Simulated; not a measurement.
The (211) surface of antifluorite Mg2Si in its 1x1 cell (cut with top plane 2 Mg + Si, bottom plane 2 Mg + Si), outermost plane spacing 1.30 Å in the ideal cut

These are PBE (plane waves to 420 eV, PAW) values and carry that method's errors.

Slab: 30 atoms, Mg20Si10, 11.7 Å thick at the start; k 6x3x1, smearing 0.025 eV, dipole-corrected; all atoms relaxed; start symmetry kept, larger cells not searched; no spin (no spin-polarised run to compare, though such a face may carry moments), no spin-orbit, no U. The slab shows no gap over 0.04 eV on its mesh.

- surface energy (mean of both faces): 1.02 J/m^2
- surface energy before relaxation: 1.11 J/m²
- work function of the top face: 3.68 eV
- ionisation potential (bulk valence edge below the top vacuum level): 3.86 eV
- energy released by relaxation: 0.59 eV
- cost: about 13 core-minutes (a rough figure)
